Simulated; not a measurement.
Seebeck coefficient (μV/K, mean over directions) of p-type SnS (Pnma) against carrier density, PBEsol, rigid bands. Computed gap 0.55 eV; densities at which minority carriers matter at this gap, or further valleys turn the trend, are left out. Conductivity mass 0.25 mₑ (harmonic mean over directions), N_v = 1.2e19 cm⁻³ at 300 K.

| hole density | 300 K | 500 K |
|---|---|---|
| 1e18 cm⁻³ | [?] | [?] |
| 3e18 cm⁻³ | 348 | 436 |
| 1e19 cm⁻³ | 252 | 335 |
| 3e19 cm⁻³ | 175 | 248 |
| 1e20 cm⁻³ | 110 | 164 |
| 3e20 cm⁻³ | 64 | 101 |
| 1e21 cm⁻³ | 32 | 53 |

Some entries are withheld; supply them.


- 1e18 cm⁻³, 300 K: 441
- 1e18 cm⁻³, 500 K: 530

Rigid bands with a gap fixed in temperature, one relaxation time for all states, no polarons or phonon drag, and whether or not such doping can be reached. Spin-orbit coupling is left out; where it splits the top of the valence band, N_v and the p-type Seebeck coefficient come out somewhat high without it.
